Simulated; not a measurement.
# Response to strain in CsPbCl3

Consider CsPbCl3 in the cubic perovskite structure (space group Pm-3m, No. 221).

```
CsPbCl3
1.0
    5.61875     0.00000     0.00000
    0.00000     5.61875     0.00000
    0.00000     0.00000     5.61875
Cs Pb Cl
1 1 3
Direct
  0.00000   0.00000   0.00000
  0.50000   0.50000   0.50000
  0.50000   0.00000   0.50000
  0.00000   0.50000   0.50000
  0.50000   0.50000   0.00000
```

Cartesian axes are those of the cell as printed.

Strains are applied to the cell and any free atomic positions relax; under biaxial strain the out-of-plane vector relaxes too.

Calculations: PBEsol, no SOC.

Notes on the quantities. energy relative to the base: free energy F; in-plane stress: mean in-plane stress (compression positive).

| case | energy relative to the base | hole mass | ratio −ε⊥/ε∥ | in-plane stress |
|---|---|---|---|---|
| base | 0 meV/atom | 0.17 mₑ (at R) | – | – |
| biaxial strain −2.50 %, plane normal [111], relaxed out of plane | +3.1 meV/atom | 0.16 mₑ along k, 0.17 mₑ across (at R) | 1.44 | +0.6 GPa |
| biaxial strain −2.00 %, plane normal [111], relaxed out of plane | ___ | 0.16 mₑ along k, 0.17 mₑ across (at R) | ___ | ___ |
| biaxial strain −1.50 %, plane normal [111], relaxed out of plane | +1.1 meV/atom | 0.16 mₑ along k, 0.17 mₑ across (at R) | 1.41 | +0.3 GPa |
| biaxial strain −1.00 %, plane normal [111], relaxed out of plane | +0.5 meV/atom | – | 1.40 | +0.2 GPa |
| biaxial strain −0.50 %, plane normal [111], relaxed out of plane | +0.1 meV/atom | 0.17 mₑ (at R) | – | +0.1 GPa |

### Question
Fill in the withheld entries from the trend.

### Answer

- biaxial strain −2.00 %, plane normal [111], relaxed out of plane, energy relative to the base: +2.0 meV/atom
- biaxial strain −2.00 %, plane normal [111], relaxed out of plane, ratio −ε⊥/ε∥: 1.43
- biaxial strain −2.00 %, plane normal [111], relaxed out of plane, in-plane stress: +0.4 GPa

Spin-orbit coupling, missing from the scalar runs, can matter with Pb. The levels and masses belong to the bands next to the band gap. Masses are band curvatures over ±0.01 Å⁻¹ around the edge. Along k means along the line from Γ to the band edge. Whether these cells are dynamically stable was not tested. Many cubic perovskites are stable only at high temperature; tilts and polar distortions were not tested. This is not the structure that CsPbCl3 has at room temperature and ambient pressure.
